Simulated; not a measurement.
**A constructed model of the (0001) surface of wurtzite GaN (in the relaxation 1 N–O bonds broke), Ga-terminated, 2x2 O adatom at T4 (bottom of the slab: 3 H on 4 bottom sites)**

The numbers are results of PBE (plane waves to 420 eV, PAW), not measurements.

Set-up: 44 atoms, 13.1 Å thick at the start with caps and adatoms (thin: gaps and levels are the slab's own); mesh 4x4x1; 0.025 eV smearing; dipole correction on; 8 atoms held, the rest relaxed; held to the start's symmetry, so lower structures may exist; spin-polarised, no spin-orbit, no U. The starting moment vanished. With an odd number of electrons (369) and no moment, a band stays partly filled, so the slab is a metal in this state. In PBE it lies 0.23 eV a 1x1 cell over the lowest computed structure of the same composition (2x2 O adatom at H3).

```yaml
highest_filled_level_on_the_coarse_k_mesh_below_the_top_vacuum_level: 3.96 eV
energy_released_by_relaxation: 4.55 eV
magnetic_moment_of_the_cell: 0.00 μB
cost: very roughly 40 core-minutes
```
